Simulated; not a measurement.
# ZrSiO4 (I4₁/amd, No. 141)

The numbers are results of PBEsol (plane waves, PAW), not measurements.

Run with plane-wave cutoff 520 eV, 8×8×8 k mesh, perturbation theory, scalar-relativistic PAW data made under PBE.

Cell: relaxed at this level.

```json
{
  "high-frequency dielectric constant (mean over three axes)": "4.19",
  "dielectric constant ε0 (ions relaxed) (mean over three axes)": "12.8"
}
```
